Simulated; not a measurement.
**Number of O neighbours of Ge in related cells**

A. GeO2 (rutile, P4₂/mnm)
B. GeO2 (quartz type, P3₁21)

Computed with an electronic-structure code (plane waves, PAW), its PAW set soft_1. Each column's cells are at rest at that level. The structures are the rest points that the relaxations reached, not proven lowest. Atoms count as bonded under 1.18 times the sum of their covalent radii (1.35 for H and a metal); two metal atoms count in their first shell alone, and not where both have two or more other neighbours (but for close pairs of Ga, In, Hg or Tl). Mixed cases give the mean and the count of atoms with each number.

```json
[
 {"system": "A", "PBE": "6", "r2SCAN (own geometry)": "6"},
 {"system": "B", "PBE": "4", "r2SCAN (own geometry)": "4"}
]
```

With PBE the value of A exceeds that of B by 2. With r2SCAN (own geometry) the value of A exceeds that of B by 2.

The program is a code for electronic structure.
